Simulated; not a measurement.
Starting structure for the (0001) surface of hcp Ti, (√3x√3)R30°, one Ti site of the top plane empty (bottom of the slab: a bare face, its two planes held).

```yaml
crystal:
  lattice:
    - [4.40796, 2.54493, 0.00000]
    - [-4.40796, 2.54493, 0.00000]
    - [0.00000, 0.00000, 28.00000]
  atoms:
    - { symbol: Ti, position: [0.33333, 0.00000, 0.29234] }
    - { symbol: Ti, position: [0.66667, 0.66667, 0.29234] }
    - { symbol: Ti, position: [0.00000, 0.33333, 0.29234] }
    - { symbol: Ti, position: [0.33333, 0.33333, 0.37541] }
    - { symbol: Ti, position: [0.66667, 0.00000, 0.37541] }
    - { symbol: Ti, position: [0.00000, 0.66667, 0.37541] }
    - { symbol: Ti, position: [0.33333, 0.00000, 0.45847] }
    - { symbol: Ti, position: [0.66667, 0.66667, 0.45847] }
    - { symbol: Ti, position: [0.00000, 0.33333, 0.45847] }
    - { symbol: Ti, position: [0.33333, 0.33333, 0.54153] }
    - { symbol: Ti, position: [0.66667, 0.00000, 0.54153] }
    - { symbol: Ti, position: [0.00000, 0.66667, 0.54153] }
    - { symbol: Ti, position: [0.33333, 0.00000, 0.62459] }
    - { symbol: Ti, position: [0.66667, 0.66667, 0.62459] }
    - { symbol: Ti, position: [0.00000, 0.33333, 0.62459] }
    - { symbol: Ti, position: [0.66667, 0.00000, 0.70766] }
    - { symbol: Ti, position: [0.00000, 0.66667, 0.70766] }
```

Calculation: PBE (plane waves to 420 eV, PAW).

Model: 17-atom slab, 11.6 Å thick at the start, 9x9x1 mesh, Fermi-Dirac 0.1 eV, dipole correction, 6 atoms held, the rest relaxed; start symmetry kept, larger cells not searched; no spin, no spin-orbit, no U. Held atoms (counted from 1): 1, 2, 3, 4, 5, 6.

Problem. Which atoms move most when this structure relaxes, how far, and what energy is gained?

Solution. the energy falls by 0.34 eV. In PBE it lies 0.27 eV a 1x1 cell over the lowest computed structure of the same composition (one row in 3 of the top plane missing). Moves over a fifth of the largest (Å, atoms counted from 1):

```tsv
atom	Δx	Δy	Δz
Ti16	0.00	0.00	-0.21
Ti17	0.00	0.00	-0.21
Ti10	0.00	0.00	0.10
Ti7	-0.03	0.02	0.04
Ti8	0.00	-0.03	0.04
Ti9	0.03	0.02	0.04
Ti13	0.01	-0.01	0.05
Ti14	0.00	0.01	0.05
Ti15	-0.01	-0.01	0.05
```

Path of the relaxation:

| step | E − E_final (eV) | largest force component (eV/Å) |
|---|---|---|
| 1 | 0.339 | 1.053 |
| 2 | 0.014 | 0.201 |
| 3 | 0.002 | 0.075 |
| 4 | 0.000 | 0.013 |
